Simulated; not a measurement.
Here is the system:

```
CELL_PARAMETERS angstrom
      3.41300     0.00014    -0.00011
     -1.70634     2.95573     0.00007
     -0.00026     0.00004     5.98691
ATOMIC_POSITIONS crystal
  In 0.00003 0.99999 0.77921
  In 0.66663 0.33334 0.25413
  O  0.00000 0.00000 0.36473
  O  0.66666 0.33333 0.66861
  O  0.33333 0.66667 0.01667
```

Level of theory: PBEsol+D3BJ with spin-orbit coupling, rigid bands (plane waves, PAW). Condition of this run: spin-orbit coupling switched on. How the cell was made: cell and atoms relaxed with PBEsol+d3bj.

Problem. Predict the hole conductivity mass (n e² τ/σ) at 300 K, by direction if it differs.

Solution. 2.4 (x), 2.4 (y), 1.05 (z) mₑ.

Problem. What conductivity effective mass do dilute electrons have at 300 K?

Solution. 0.162 (x), 0.162 (y), 0.117 (z) mₑ.

Problem. And the band gap?

Solution. 0.77 eV at this level; semilocal functionals usually fall short of the measured gap.

Rigid bands, one relaxation time for all states, no polarons. Geometry: cell and atoms relaxed with PBEsol+D3(BJ).

In2O3 (P-3m1) is not the form stable at room temperature and pressure; it is a metastable, high-pressure, high- or low-temperature or hypothetical form. PBEsol with a dispersion correction tends to overbind, so the cell may be somewhat too small, which shifts the gap and masses.
